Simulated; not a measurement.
Consider a (0001) superlattice of 10 layers of ZnO and 2 of CdO (both started in the wurtzite type), in-plane lattice that of CdO; the cell holds Zn10O12Cd2 (a hypothetical cell: under the in-plane stretch, relaxation flattens the ZnO layers until Zn and O lie nearly in one plane, as in hexagonal BN, and the cell is no longer polar wurtzite).

All values below come from PBE (plane waves to 420 eV, PAW). Spin–orbit coupling is left out; PBE gaps are too small against experiment. Its k-point mesh 12×12×1, Fermi–Dirac width 0.01 eV.

Predict its period and gap.


```
Item                                                                                      Value
----------------------------------------------------------------------  -----------------------
period                                                                                  26.40 Å
in-plane lattice vector                                                                 3.670 Å
strain of bulk ZnO held on this lattice, in plane and along the normal  +11.91 %, then -20.01 %
PBE gap of the superlattice over the mesh and listed points off it                      0.11 eV
```
